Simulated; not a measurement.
cubic perovskite BaTiO3, (001) cell, strained to SrZrO3 (BaTiO3 held in this type, which need not be the stable form; untilted and non-polar, as the cell's symmetry holds it, where a distortion can lie lower; held in plane at the lattice of SrZrO3): strain +3.80 and +3.80 % in plane, -2.44 % along the normal after relaxing.

```xyz
5
Lattice="4.1721 0.0000 0.0000 0.0000 4.1721 0.0000 0.0000 0.0000 3.9211" Properties=species:S:1:pos:R:3 pbc="T T T"
Ba     0.0000     0.0000     0.0000
O      2.0860     2.0860     0.0000
Ti     2.0860     2.0860     1.9605
O      2.0860     0.0000     1.9605
O      0.0000     2.0860     1.9605
```

Levels used, each named beside its values: PBE (plane waves to 420 eV, PAW); r2SCAN (plane waves to 500 eV, PAW); HSE06 (plane waves to 420 eV, PAW). Geometries and values that name no level are of the first. Scalar-relativistic, without spin–orbit coupling; the runs are not spin-polarised; PBE gaps are too small against experiment. Its k-point mesh 8×8×8, Fermi–Dirac width 0.01 eV. HSE06 ran on meshes of its own (5×5×5); its edges and gaps are taken over the mesh and over extra points off it, mostly where PBE has its edges.

All levels ran on one geometry.

```json
[
 {"level": "PBE", "mesh": "8×8×8", "gap (eV)": "1.56", "valence edge over the mean potential (eV)": "4.21", "conduction edge (eV)": "5.77"},
 {"level": "r2SCAN", "mesh": "8×8×8", "gap (eV)": "1.89", "valence edge over the mean potential (eV)": "3.90", "conduction edge (eV)": "5.79"},
 {"level": "HSE06", "mesh": "5×5×5", "gap (eV)": "2.93", "valence edge over the mean potential (eV)": "3.19", "conduction edge (eV)": "6.12"}
]
```
